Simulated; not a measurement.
Starting structure for the (100) surface of silicon, 2 pairs of surface atoms bonded, C on one of 4 surface atoms, no caps (bottom of the slab: built like the top, H on every dangling bond, free).

```yaml
crystal:
  lattice:
    - [7.73575, 0.00000, 0.00000]
    - [0.00000, 7.73575, 0.00000]
    - [0.00000, 0.00000, 30.50000]
  atoms:
    - { symbol: Si, position: [0.00000, 0.10077, 0.31664] }
    - { symbol: Si, position: [0.00000, 0.39923, 0.31664] }
    - { symbol: Si, position: [0.50000, 0.10077, 0.31664] }
    - { symbol: Si, position: [0.50000, 0.39923, 0.31664] }
    - { symbol: Si, position: [0.25000, 0.50000, 0.36147] }
    - { symbol: Si, position: [0.25000, 0.00000, 0.36147] }
    - { symbol: Si, position: [0.75000, 0.50000, 0.36147] }
    - { symbol: Si, position: [0.75000, 0.00000, 0.36147] }
    - { symbol: Si, position: [0.25000, 0.25000, 0.40631] }
    - { symbol: Si, position: [0.25000, 0.75000, 0.40631] }
    - { symbol: Si, position: [0.75000, 0.25000, 0.40631] }
    - { symbol: Si, position: [0.75000, 0.75000, 0.40631] }
    - { symbol: Si, position: [0.50000, 0.75000, 0.45115] }
    - { symbol: Si, position: [0.50000, 0.25000, 0.45115] }
    - { symbol: Si, position: [0.00000, 0.75000, 0.45115] }
    - { symbol: Si, position: [0.00000, 0.25000, 0.45115] }
    - { symbol: Si, position: [0.50000, 0.50000, 0.49598] }
    - { symbol: Si, position: [0.50000, 0.00000, 0.49598] }
    - { symbol: Si, position: [0.00000, 0.50000, 0.49598] }
    - { symbol: Si, position: [0.00000, 0.00000, 0.49598] }
    - { symbol: Si, position: [0.75000, 0.00000, 0.54082] }
    - { symbol: Si, position: [0.75000, 0.50000, 0.54082] }
    - { symbol: Si, position: [0.25000, 0.00000, 0.54082] }
    - { symbol: Si, position: [0.25000, 0.50000, 0.54082] }
    - { symbol: Si, position: [0.75000, 0.75000, 0.58565] }
    - { symbol: Si, position: [0.75000, 0.25000, 0.58565] }
    - { symbol: Si, position: [0.25000, 0.75000, 0.58565] }
    - { symbol: Si, position: [0.25000, 0.25000, 0.58565] }
    - { symbol: Si, position: [0.00000, 0.25000, 0.63049] }
    - { symbol: Si, position: [0.00000, 0.75000, 0.63049] }
    - { symbol: Si, position: [0.50000, 0.25000, 0.63049] }
    - { symbol: Si, position: [0.50000, 0.75000, 0.63049] }
    - { symbol: Si, position: [0.00000, 0.00000, 0.67533] }
    - { symbol: Si, position: [0.00000, 0.50000, 0.67533] }
    - { symbol: Si, position: [0.50000, 0.00000, 0.67533] }
    - { symbol: Si, position: [0.50000, 0.50000, 0.67533] }
    - { symbol: C, position: [0.25000, 0.39923, 0.73000] }
    - { symbol: Si, position: [0.25000, 0.10077, 0.71033] }
    - { symbol: Si, position: [0.75000, 0.39923, 0.73000] }
    - { symbol: Si, position: [0.75000, 0.10077, 0.71033] }
    - { symbol: H, position: [0.00000, 0.04793, 0.27000] }
    - { symbol: H, position: [0.00000, 0.45207, 0.27000] }
    - { symbol: H, position: [0.50000, 0.04793, 0.27000] }
    - { symbol: H, position: [0.50000, 0.45207, 0.27000] }
```

Method: PBE (plane waves to 420 eV, PAW).

Model: 44-atom slab, 14.0 Å thick at the start with caps and adatoms, 4x4x1 mesh, Fermi-Dirac 0.025 eV, dipole correction, 8 atoms held, the rest relaxed; symmetry of the start imposed; no spin (no spin-polarised run to compare, though such a face may carry moments), no spin-orbit, no U. Held atoms (counted from 1): 17, 18, 19, 20, 21, 22, 23, 24.

### Question
Which atoms move most when this structure relaxes, how far, and what energy is gained?

### Answer
the energy falls by 5.94 eV; 3 C–Si bonds formed. In PBE it is, or lies within 0.01 eV a 1x1 cell of, the lowest of the 2 structures of its composition computed so far; larger cells were not tried. Moves over a fifth of the largest (Å, atoms counted from 1):

```json
[
 {"atom": "C37", "Δx": "0.00", "Δy": "0.02", "Δz": "-1.08"},
 {"atom": "Si38", "Δx": "0.00", "Δy": "0.52", "Δz": "-0.43"},
 {"atom": "Si40", "Δx": "0.00", "Δy": "0.41", "Δz": "-0.33"},
 {"atom": "Si39", "Δx": "0.00", "Δy": "0.29", "Δz": "-0.30"},
 {"atom": "Si34", "Δx": "0.19", "Δy": "-0.16", "Δz": "0.07"},
 {"atom": "Si36", "Δx": "-0.19", "Δy": "-0.16", "Δz": "0.07"},
 {"atom": "H41", "Δx": "0.01", "Δy": "-0.18", "Δz": "0.16"},
 {"atom": "H42", "Δx": "0.01", "Δy": "0.18", "Δz": "0.16"},
 {"atom": "H43", "Δx": "-0.01", "Δy": "-0.18", "Δz": "0.16"},
 {"atom": "H44", "Δx": "-0.01", "Δy": "0.18", "Δz": "0.16"}
]
```

Path of the relaxation:

```csv
step,E − E_final (eV),largest force component (eV/Å)
1,5.942,2.344
2,3.649,2.847
3,1.978,2.723
4,0.886,1.903
6,0.075,0.286
7,0.011,0.244
10,0.003,0.050
11,0.000,0.016
```
